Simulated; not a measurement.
Here is the system:

```xyz
2
Lattice="0.0000 2.5612 2.4972 2.5612 0.0000 2.4972 2.5612 2.5612 0.0000" Properties=species:S:1:pos:R:3 pbc="T T T"
Sr     0.0000     0.0000     0.0000
O      2.5612     2.5612     2.4972
```

No spin polarisation.

All numbers come from PBEsol (PAW, no spin-orbit coupling). Γ-centred 11×11×11 mesh, Fermi–Dirac width 0.05 eV.

**Question.** Predict the electron mass.

**Answer.** 1.2 mₑ along k, 0.38 mₑ across (at X).

**Question.** Estimate the valence-band top at Γ (three highest levels, from the VBM).

**Answer.** 0.00, -0.11, -0.11 eV.

**Question.** What is the computed gap character?

**Answer.** Indirect, Γ → M.

**Question.** Predict the stress (xx, yy, zz, yz, xz, xy; compression positive).

**Answer.** (1.29, 1.29, 5.41, 0.00, 0.00, 0.00) GPa.

The cells carry an imposed strain or load. Effective masses come from finite differences of ±0.01 Å⁻¹. Along k means along the line from Γ to the band edge. No phonon test of stability was made. The cell was made from SrO in the rock salt structure (space group Fm-3m, No. 225) by this change: uniaxial strain ε_zz = −2.50 %.
